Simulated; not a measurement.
A short convergence ladder for KHgF₃ (cubic perovskite, here with a slight strain that lowers its symmetry to Cmmm; 5 atoms in the cell)

```
CELL_PARAMETERS angstrom
      3.19236    -3.19847     0.00000
      3.19236     3.19847     0.00000
      0.00000     0.00000     4.51082
ATOMIC_POSITIONS crystal
  K  0.00000 0.00000 0.50000
  Hg 0.50000 0.50000 0.00000
  F  0.00000 0.50000 0.00000
  F  0.50000 0.00000 0.00000
  F  0.50000 0.50000 0.50000
```

Base method: LDA (PW92), default PAW files made with PBE (plane waves).

Base settings: basis.ecutwfc = 420 eV; kpoints.mp_grid.grid = 6 6 6; hamiltonian.xc = lda; hamiltonian.pseudopotentials = {kind: paw} (the program's default PAW files); scf.occupations.method = fixed.

Core times come from one kind of shared machine, to one figure; runs under 30 s give none.

**Zone-centre phonons against the cutoff**

In this ladder: phonons.method = dfpt; phonons.dielectric = true; phonons.rigid_motions = translations.

The mesh stays at the base's, so the ladder's end is converged at best in this setting alone.

Frequencies are those of the unrelaxed cell, without the LO-TO term of polar crystals.

Only quantities that move along the ladder and can be compared are tabulated.

ε∞ and Born charges come from denser meshes that the program picks itself.

| basis.ecutwfc | highest zone-centre frequency (cm⁻¹) | largest Born charge (mean of the diagonal) (e) | mean ε∞ | core time / last (rough) |
|---|---|---|---|---|
| 210 eV | 412.8 | 2.568 | 2.979 | 1.0 |
| 295 eV | 364.9 | 2.589 | 3.073 | 0.8 |
| 355 eV | 374.1 | 2.581 | 3.079 | 1 |
| 420 eV | 376.6 | 2.584 | 3.080 | 1 |

Coarsest basis.ecutwfc that holds the highest zone-centre frequency within 5 cm⁻¹ of the last step, with all finer ones: 355 eV; the step before is off by 12 cm⁻¹.

Coarsest basis.ecutwfc that holds the mean ε∞ within 0.01 of the last step, with all finer ones: 295 eV; the step before is off by 0.10.

At 355 eV the lowest optical modes lie at -93 cm⁻¹. The minus sign marks an imaginary frequency: in that run the cell is unstable against these displacements.

On the base run: the starting cell comes from a database of computed structures (which also holds hypothetical and non-ambient phases and stackings), without a prior relaxation at this level. Its lattice was rescaled by up to half a per cent. In the base run, with a pressure of about -3 GPa the cell is away from its equilibrium volume at this level.

Keys are those of the program.
